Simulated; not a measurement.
Hf on the Al site (Hf_Al) (corundum host)

These are PBE, PAW (plane waves to 420 eV) values and carry that method's errors. The supercell holds 120 host sites (2×2×1 repeats of the unit cell), with a 2×2×2 Γ-centred k-point sampling for the final energies. Site at the start: the Al site. Finite-size and sampling errors can reach tenths of an eV here. In the neutral cell the extra electron partly fills a band and is spread out (only about 0.2 μB sits on Hf), so E_f is that of this cell and mesh, not of an isolated, localised Hf³⁺ centre. No charge transition levels are given. Spin–orbit coupling is left out, which matters for these heavy elements. Each state is the lowest found from its start.

Formation energies E_f are those of the neutral cell. Chemical conditions: Al-rich (Δμ(Al) = 0.00 eV, Δμ(Hf) = -0.45 eV, bounded by monoclinic HfO2; only phases computed here count, gases as isolated molecules at 0 K); O-rich (Δμ(Al) = -7.45 eV, Δμ(Hf) = -10.38 eV, bounded by monoclinic HfO2; only phases computed here count, gases as isolated molecules at 0 K). Reference phases: Al: fcc Al, Hf: hcp Hf.

```tsv
charge	moment (μB)	point group	largest move off a lattice site (Å)	E_f, Al-rich (eV)	E_f, O-rich (eV)
+1	not spin-polarised	C3	0.16	–	–
0	1.0	C3	0.23	3.76	6.24
−1	not spin-polarised	C3	0.96	–	–
```

Point groups are those of the whole cell at tolerances of 0.03 and 0.1 Å ("near" where only the looser one holds); none is given for unsettled states.

All states together cost around 4 core-hours (rough).
